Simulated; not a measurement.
Start from ZnCu2SnS4 (space group I-4, No. 82; a = 5.4683 Å, c = 10.9348 Å).

(Cell as relaxed with PBE.)

Levels (PAW): PBE (420 eV, no SOC); PBEsol (420 eV, no spin-orbit coupling).

Each level relaxes its own structure.

```json
[
 {"base": "volume per atom", "PBE": "20.44 Å³", "PBEsol": "19.41 Å³"},
 {"base": "lattice parameter a", "PBE": "5.468 Å", "PBEsol": "5.374 Å"}
]
```

Modification: full substitution Sn → Pb; the structure is relaxed again.

```tsv
quantity	PBE	PBEsol
volume per atom	21.32 Å³	___
c/a ratio	2.001	___
```

Task: Predict the PBEsol column.

Result: 
- volume per atom, PBEsol: 20.17 Å³
- c/a ratio, PBEsol: 2.000

PBE's volume per atom lies 1.15 Å³ above PBEsol's (5.7 %). Neither level is exact; PBEsol is the comparison here, not a measurement.

Whether these cells are dynamically stable was not tested. As relaxed here, ZnCu2PbS4 is a hypothetical phase, not in the database extracts checked. All final runs are without spin polarisation.
